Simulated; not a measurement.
## Defect calculation: V_Be in BeSe (F-43m)

Method: PBE, PAW (plane waves to 420 eV). A supercell of 64 sites (2×2×2 repeats of a cell of 8 atoms) was used; the energies come from a 2×2×2 shifted sampling of its zone. Site at the start: the Be site. Finite-size correction: monopole term and site-potential alignment. Dielectric constants: PBE linear response of the host. Host gap at this level: 2.67 eV. Finite-size and sampling errors can reach tenths of an eV here. PBE underestimates the host's gap, which shifts levels and can delocalise carriers. Spin–orbit coupling is left out. Each state is the lowest found from its start.

Formation energies E_f are given with the Fermi level at the valence-band maximum. Chemical conditions: Be-rich (Δμ(Be) = 0.00 eV; only phases computed here count, gases as isolated molecules at 0 K); Se-rich (Δμ(Be) = -1.60 eV; only phases computed here count, gases as isolated molecules at 0 K). Reference phases: Be: hcp Be.

Charges with a result: +1, 0, −1, −2. Others weren't obtained, and one of them could lie lower, also by skipping a charge.

| charge | moment (μB) | largest move off a lattice site (Å) | image correction with alignment (eV) | E_f, Be-rich (eV) | E_f, Se-rich (eV) | above the lowest spin state (eV) |
|---|---|---|---|---|---|---|
| +1* | 1.0 | 0.06 | – | – | – | 0.00 |
| +1* | 1.0 | 0.06 | – | – | – | 0.00 |
| 0† | 2.0 | 0.04 | 0.00 | 3.50 | 1.91 | 0.00 |
| 0† | not spin-polarised | 0.03 | 0.00 | 3.59 | 2.00 | 0.09 |
| −1† | 1.0 | 0.05 | 0.36 | – | – | 0.00 |
| −1† | 1.0 | 0.05 | 0.36 | – | – | 0.00 |
| −2 | not spin-polarised | 0.08 | 1.12 | 4.85 | 3.26 | 0.00 |

* At this level the carrier isn't localised at the defect: at charge +1 holes occupy the valence band. Such a state is shallow or no state of the defect, and this cell gives it no level.

† Not settled in this cell, so no level is given: charge 0: a level filled in part; charge −1: a level filled in part.

Starting moments that weren't kept: charge +1 began with 3 μB and ended with 1.0; charge −1 began with 3 μB and ended with 1.0.

Flagged in the runs: a doubtful potential alignment.

All states together cost roughly 5 core-hours.
